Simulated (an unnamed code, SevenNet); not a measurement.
**Rock-salt CsH: lattice parameter a by level of theory**

No measured value is used here.

```tsv
level (code)	value (Å)
SevenNet-0	6.354
LDA (unnamed code)	(withheld)
PBE (unnamed code)	6.434
PBEsol (unnamed code)	(withheld)
PBE-D3(BJ) (unnamed code)	6.317
r²SCAN (unnamed code)	6.383
r²SCAN+rVV10 (unnamed code)	6.285
```

Task: What belongs in the gaps?

Result: 
- LDA (unnamed code), value (Å): 6.097
- PBEsol (unnamed code), value (Å): 6.253

Cutoffs differ between the levels. The unnamed code's density-functional and Hartree–Fock values are scalar-relativistic unless marked +SOC, with PAW data made under PBE.

Machine-learned potentials (SevenNet-0) are trained on DFT data: a solid inside that data is no test of them.
